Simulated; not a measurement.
A calculation on BeF2 (P3₁21, No. 152) returned lattice constant a 4.749 Å, lattice parameter c 5.205 Å.

**Question.** Which level of theory produced these numbers?
A) PBE-D4
B) rVV10
C) Hartree–Fock
D) r²SCAN

**Answer.** A, PBE-D4

The others give: r²SCAN 4.680 Å, 5.138 Å; Hartree–Fock 4.809 Å, 5.264 Å; rVV10 4.701 Å, 5.165 Å.

Unless a cell is named, each level is at its own relaxed cell (Hartree–Fock 11.72, PBE-D4 11.30, r²SCAN 10.83, rVV10 10.98 Å³/atom).

The program's density-functional and Hartree–Fock values are scalar-relativistic unless marked +SOC, with PAW data made under PBE.
